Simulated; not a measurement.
# Worked example: self-consistent single point of a (101) slab of AlNi (cut from a parent of space group no. 221; 10 atoms in the cell)

Level of theory: PBE, PAW files (plane waves).

This input was run:

Input:
```yaml
crystal:
  lattice:
    - [2.859710, 0.000000, 0.000000]
    - [0.000000, 4.044241, 0.000000]
    - [0.000000, 0.000000, 20.088500]
  atoms:
    - { symbol: Al, position: [0.484208, 0.102016, 0.297463] }
    - { symbol: Al, position: [0.504926, 0.598451, 0.397105] }
    - { symbol: Al, position: [0.493586, 0.088212, 0.502516] }
    - { symbol: Al, position: [0.490297, 0.589170, 0.600967] }
    - { symbol: Al, position: [0.524017, 0.104656, 0.700893] }
    - { symbol: Ni, position: [0.016509, 0.594631, 0.299474] }
    - { symbol: Ni, position: [-0.014008, 0.094688, 0.398200] }
    - { symbol: Ni, position: [0.003997, 0.597771, 0.501067] }
    - { symbol: Ni, position: [-0.008329, 0.092442, 0.602867] }
    - { symbol: Ni, position: [0.004796, 0.599503, 0.699462] }
basis:
  ecutwfc: 30.9 Ry
kpoints:
  mp_grid: { grid: [7, 5, 1] }
hamiltonian:
  xc: pbe
  pseudopotentials: { paw: { folder: ./paw }, kind: paw }
efield:
  axis: 3
  dipole_correction: true
scf:
  occupations: { method: cold, width: 0.02 Ry }
output:
  forces: true
  eigenvalues: true
```

Output, abridged:

```
WARN dft: RAYON_NUM_THREADS=1 ignored (pool sized by the plan → 1); use --threads N
Pseudopotentials: kind: paw
Pseudopotential: Al, paw, valence charge 3
Pseudopotential: Ni, paw, valence charge 18
Crystal: 10 atoms, lattice volume = 232.331 Å³
Basis set: ecut = 420.4159175005146 eV, 4579 PW (Γ), exchange–correlation on 40×60×270 points (8 copies of the dense FFT grid, shifted against one another)
Bands: 63, of which v1, the nominal top of the filled ones, is band 53 counted from 1 (52 counted from 0)
Symmetry: 1 space group operations
Space group: P1 (ITA 1), of the structure as read, at distance tolerance 6.1e-5 Å
k-points: 18 of 35 (time reversal used)
Initial density: superposition of atomic densities (neutral atoms: chi_scale 0, normalization atom)
Initial wavefunctions: pseudopotential atomic-orbital guess
Eigensolver: davidson
Functional: x = pbe(κ = 0.804, μ = 0.2195149727645171), c = pbe(β = 0.06672455060314922)
SCF iter   1: F=—  HF=-31895.604158 eV  |F-HF|=—  |Δ(HF+E_count)|=         —  Δρ=1.04e-1  dr2=3.68e1  ethr=3.10e-3  p=-0.000 e·Å  D=-1.70e-6 V/Å  ΔV_dip=0.00 eV  dr2_dipole=5.37e-3  V_vac-E_F(+/−)=9.04/9.04 eV  ⟨swp⟩=10.1  Hψ=5822  notcnv=0
all-band conjugate gradients solve this SCF's bands
efield: sawtooth ramp at fractional position 0.9492 (placed from the atoms, in the widest stretch of the axis that holds none …
preconditioner: auto → LDOS
SCF iter   2: F=—  HF=-31903.845805 eV  |F-HF|=—  |Δ(HF+E_count)|=    8.24e0  S|Δr|=    0.00e0  Δρ=2.96e-1  dr2=1.41e2  ethr=3.10e-3  p=-0.007 e·Å  D=-5.71e-3 V/Å  ΔV_dip=0.11 eV  dr2_dipole=2.10e0  V_vac-E_F(+/−)=2.38/2.26 eV  ⟨swp⟩=4.6  Hψ=3245  [...]
SCF iter   3: F=—  HF=-31891.782542 eV  |F-HF|=—  |Δ(HF+E_count)|=    1.21e1  S|Δr|=    0.00e0  Δρ=6.94e-2  dr2=1.23e1  ethr=3.10e-3  p=0.005 e·Å  D=3.87e-3 V/Å  ΔV_dip=-0.08 eV  dr2_dipole=2.91e-2  V_vac-E_F(+/−)=7.30/7.38 eV  ⟨swp⟩=4.4  Hψ=3140  [...]
SCF iter   4: F=—  HF=-31890.218883 eV  |F-HF|=—  |Δ(HF+E_count)|=    1.56e0  S|Δr|=    0.00e0  Δρ=1.20e-2  dr2=2.70e-1  ethr=3.10e-3  p=0.003 e·Å  D=2.38e-3 V/Å  ΔV_dip=-0.05 eV  dr2_dipole=4.12e-2  V_vac-E_F(+/−)=5.35/5.40 eV  ⟨swp⟩=2.4  Hψ=1889  [...]
SCF iter   5: F=—  HF=-31890.208468 eV  |F-HF|=—  |Δ(HF+E_count)|=   1.04e-2  S|Δr|=    0.00e0  Δρ=3.97e-3  dr2=5.73e-2  ethr=2.57e-4  p=0.002 e·Å  D=1.58e-3 V/Å  ΔV_dip=-0.03 eV  dr2_dipole=1.96e-2  V_vac-E_F(+/−)=5.18/5.21 eV  ⟨swp⟩=2.0  Hψ=1926  [...]
SCF iter   6: F=—  HF=-31890.211518 eV  |F-HF|=—  |Δ(HF+E_count)|=   3.05e-3  S|Δr|=    0.00e0  Δρ=1.49e-3  dr2=6.01e-3  ethr=5.46e-5  p=0.000 e·Å  D=2.89e-4 V/Å  ΔV_dip=-0.01 eV  dr2_dipole=7.96e-4  V_vac-E_F(+/−)=5.01/5.01 eV  ⟨swp⟩=1.8  Hψ=1424  [...]
SCF iter   7: F=—  HF=-31890.212254 eV  |F-HF|=—  |Δ(HF+E_count)|=   7.35e-4  S|Δr|=    0.00e0  Δρ=7.90e-4  dr2=1.61e-3  ethr=5.72e-6  p=-0.001 e·Å  D=-4.48e-4 V/Å  ΔV_dip=0.01 eV  dr2_dipole=1.37e-5  V_vac-E_F(+/−)=4.94/4.93 eV  ⟨swp⟩=2.0  Hψ=1617  [...]
SCF iter   8: F=—  HF=-31890.212260 eV  |F-HF|=—  |Δ(HF+E_count)|=   6.14e-6  S|Δr|=    0.00e0  Δρ=4.40e-4  dr2=4.17e-4  ethr=1.53e-6  p=-0.001 e·Å  D=-5.03e-4 V/Å  ΔV_dip=0.01 eV  dr2_dipole=3.88e-5  V_vac-E_F(+/−)=4.89/4.88 eV  ⟨swp⟩=2.0  Hψ=1562  [...]
SCF iter   9: F=—  HF=-31890.212255 eV  |F-HF|=—  |Δ(HF+E_count)|=   4.84e-6  S|Δr|=    0.00e0  Δρ=1.04e-4  dr2=3.06e-5  ethr=3.97e-7  p=-0.001 e·Å  D=-4.80e-4 V/Å  ΔV_dip=0.01 eV  dr2_dipole=8.44e-7  V_vac-E_F(+/−)=4.87/4.86 eV  ⟨swp⟩=2.0  Hψ=1629  [...]
SCF iter  10: F=—  HF=-31890.212390 eV  |F-HF|=—  |Δ(HF+E_count)|=   1.35e-4  S|Δr|=    0.00e0  Δρ=7.63e-5  dr2=1.12e-5  ethr=2.92e-8  p=-0.001 e·Å  D=-4.52e-4 V/Å  ΔV_dip=0.01 eV  dr2_dipole=6.29e-7  V_vac-E_F(+/−)=4.87/4.86 eV  ⟨swp⟩=2.1  Hψ=1688  [...]
SCF iter  11: F=—  HF=-31890.212392 eV  |F-HF|=—  |Δ(HF+E_count)|=   2.23e-6  S|Δr|=    0.00e0  Δρ=3.65e-5  dr2=2.43e-6  ethr=1.07e-8  p=-0.001 e·Å  D=-4.32e-4 V/Å  ΔV_dip=0.01 eV  dr2_dipole=3.52e-8  V_vac-E_F(+/−)=4.86/4.86 eV  ⟨swp⟩=2.0  Hψ=1548  [...]
SCF iter  12: F=—  HF=-31890.212392 eV  |F-HF|=—  |Δ(HF+E_count)|=   5.10e-7  S|Δr|=    0.00e0  Δρ=7.80e-6  dr2=1.41e-7  ethr=2.31e-9  p=-0.001 e·Å  D=-4.23e-4 V/Å  ΔV_dip=0.01 eV  dr2_dipole=9.65e-9  V_vac-E_F(+/−)=4.86/4.86 eV  ⟨swp⟩=2.2  Hψ=1529  [...]
SCF iter  13: F=-31890.212393 eV  HF=-31890.212393 eV  |F-HF|=3.06e-8  |Δ(HF+E_count)|=   1.48e-7  S|Δr|=    0.00e0  Δρ=5.19e-6  dr2=6.58e-8  ethr=9.52e-11  p=-0.001 e·Å  D=-4.20e-4 V/Å  ΔV_dip=0.01 eV  dr2_dipole=5.83e-9  V_vac-E_F(+/−)=4.86/4.86 [...]
WARN: efield: at this solve's end the planar-averaged density reaches 6.47e-5 e/Å³ inside the ramp window [0.8994, 0.0990] (bound 1e-5 e/Å³) …
SCF 1 converged in 13 iterations: F = -31890.212393 eV  dr2 = 6.58e-8
SCF converged after 13 iterations
Stability not checked (fill_not_monotonic)
Free energy (F): -31890.212393 eV
Harris-Foulkes:  -31890.212393 eV  (|F-HF|=3.06e-8)
Internal energy: -31890.198466 eV  (E = F + TS)
E sigma→0 (E₀):  -31890.207751 eV
Entropy (-TS):   -0.013926 eV (-1.393 meV/atom)
Fermi energy:    4.800921 eV
Dipole field:    D = -0.000324 V/Å  (p = -0.000417 e·Å, saw-weighted, corrected)
Work function:   Φ+ = 4.8623 eV   Φ− = 4.8561 eV
Levels:          The Fermi level and band energies are counted from a zero that moves with the ramp; work functions are not
Vacuum region:   at the solve's end the planar-averaged density reaches 6.47e-5 e/Å³ inside the ramp window [0.8994, 0.0990] (bound 1e-5 e/Å³)
--- Per-component energies (eV) ---
  E_band       = -2628.087851
  E_kinetic    = 1834.869830
  E_local      = -92035.992567  (includes V_loc(G=0)·N_el)
  E_nonlocal   = -538.653183
  E_hartree    = 46012.967154
  E_xc         = -758.171433
  E_vxc        = -880.976267  (∫ρ·V_xc dr)
  E_paw        = -10641.925508  (= ΣΔE_a)
  E_vpaw       = -3033.276273  (= ΣTr[D̂ρ^β])
  E_aug_tail   = 0.004121  (compensation charges beyond the density's cutoff)
  E_efield     = 0.000000  (sawtooth field / dipole correction)
  E_vefield    = 0.000668  (∫n·V_field dr)
  E_ewald      = 24236.703120
  E_smearing   = -0.013926  (= −TS)
  E_closure    = 0.000000  (closes the sum)
  Σ components = -31890.212393   (vs F -31890.212393, Δ=0.00e0)
--- Forces (eV/Å), atoms counted from 1 ---
  atom   1  Al     0.33119827    -0.21379163    -0.63798691
  atom   2  Al    -0.13133944    -0.11871483     0.17943003
  atom   3  Al     0.07578060     0.29840785    -0.45306568
  atom   4  Al     0.17627598     0.15374167     0.28457703
  atom   5  Al    -0.40647692    -0.19553757     0.94204843
  atom   6  Ni    -0.41709744     0.19948152     0.14170000
  atom   7  Ni     0.25827775     0.09765599     0.55725202
  atom   8  Ni    -0.20548129    -0.25756137    -0.27136332
  atom   9  Ni     0.23305581    -0.06844517    -0.56585627
  atom  10  Ni     0.08580972     0.10477777    -0.17674611
  max |Σ_I F_I| component: 1.42e-5 eV/Å
--- Band table (eV; the first three rows and the last of 18) ---
  k-point 0: bands = ["-98.5638", "-98.5589", "-98.4848", "-98.1805", "-98.1716", "-59.0107", "-58.9851", "-58.9800", "-58.9711", "-58.9626", "-58.9476", "-58.9193", "-58.9117", "-58.8615", "-58.7217", "-58.7081", "-58.5711", "-58.5661", "-58.4792", [...]
  k-point 1: bands = ["-98.5638", "-98.5589", "-98.4848", "-98.1805", "-98.1716", "-59.0108", "-58.9857", "-58.9802", "-58.9703", "-58.9629", "-58.9476", "-58.9193", "-58.9116", "-58.8615", "-58.7217", "-58.7082", "-58.5711", "-58.5661", "-58.4792", [...]
  k-point 2: bands = ["-98.5637", "-98.5589", "-98.4848", "-98.1805", "-98.1716", "-59.0109", "-58.9866", "-58.9803", "-58.9690", "-58.9637", "-58.9476", "-58.9193", "-58.9116", "-58.8615", "-58.7218", "-58.7084", "-58.5711", "-58.5661", "-58.4792", [...]
  k-point 17: bands = ["-98.5622", "-98.5574", "-98.4833", "-98.1790", "-98.1701", "-59.0101", "-59.0063", "-58.9793", "-58.9714", "-58.9683", "-58.9610", "-58.9174", "-58.9099", "-58.8846", "-58.7198", "-58.7063", "-58.5940", "-58.5889", [...]
```

The run converged in 13 iterations.

The starting cell comes from a database of computed structures (which also holds hypothetical and non-ambient phases and stackings), without a prior relaxation at this level. The slab is cut from that crystal, and its faces are unrelaxed. Its atoms were displaced at random. Spin polarisation is off. Forces in this geometry exceed 1 eV/Å.
